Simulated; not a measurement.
Consider a (110) superlattice of 7 layers of CdS and 7 of LiBr (both in the rock salt type), in-plane lattice that of BaO; the cell holds Cd7S7Li7Br7 (CdS held in this type, which need not be the stable form).

These are PBE (plane waves to 420 eV, PAW) values and carry that method's errors. No spin–orbit coupling; PBE gaps are too small against experiment. Its k-point mesh 8×6×1, Fermi–Dirac width 0.01 eV.

Predict its period and gap.


| Item | Value |
|---|---|
| period | 27.18 Å |
| in-plane lattice vector | 3.941 Å |
| strain of bulk CdS held on this lattice, in plane and along the normal | +1.43 %, then -1.16 % |
| strain of bulk LiBr held on this lattice, in plane and along the normal | +1.16 %, then -0.61 % |
| PBE gap of the superlattice over the mesh and listed points off it | 0.46 eV |
| band offsets | not given, since the middle of a layer isn't like its bulk (the averaged potential bends, or planes rumple or pair) |
